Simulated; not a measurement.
**HgSe: response to strain**

The parent structure is HgSe in the zinc blende structure (space group F-43m, No. 216; a = 6.2600 Å). Axes: x, y, z lie along the cube axes.

Strains are applied to the cell and any free atomic positions relax; under biaxial strain the out-of-plane vector relaxes too; under stress the whole cell relaxes.

Levels (PAW): PBE (420 eV, without spin-orbit coupling); r2SCAN (500 eV, no spin-orbit coupling).

The base cell above is that of PBE; each level relaxes its own structures.

Notes on the quantities. energy relative to the base: free energy F.

```tsv
case	energy relative to the base, PBE	energy relative to the base, r2SCAN
biaxial strain −0.98 %, plane normal [001], relaxed out of plane	+0.7 meV/atom	+0.6 meV/atom
biaxial strain +1.85 %, plane normal [001], relaxed out of plane	+2.3 meV/atom	+2.1 meV/atom
biaxial strain +2.62 %, plane normal [001], relaxed out of plane	+4.5 meV/atom	+4.2 meV/atom
biaxial strain −1.02 %, plane normal [111], relaxed out of plane	+1.5 meV/atom	+1.5 meV/atom
isotropic strain −1.18 %	+5.4 meV/atom	+6.1 meV/atom
uniaxial strain ε_yy = +0.85 %	+0.4 meV/atom	+0.4 meV/atom
uniaxial stress, 1 GPa tension along x	+3.9 meV/atom	+3.8 meV/atom
strain tensor (xx, yy, zz, yz, xz, xy) = (−2.89, +0.74, −0.96, +2.02, +0.45, −1.36) %	+9.9 meV/atom	+10 meV/atom
tensor shear ε_xz = +0.93 %	+0.7 meV/atom	+0.7 meV/atom
strain tensor (xx, yy, zz, yz, xz, xy) = (+0.08, −2.43, −1.90, −0.57, −0.60, −0.15) %	+8.9 meV/atom	+9.8 meV/atom
tensor shear ε_xz = −0.91 %	+0.7 meV/atom	+0.6 meV/atom
```

The two levels differ by at most about 0.9 meV/atom. Near ties aside, they put the cases in the same order.

The k-meshes differ: 13 × 13 × 13 for the PBE base cell and 9 × 9 × 9 for r2SCAN, which is coarse for a gapless crystal. Stability under load was not tested beyond the relaxation. All final runs are without spin polarisation.
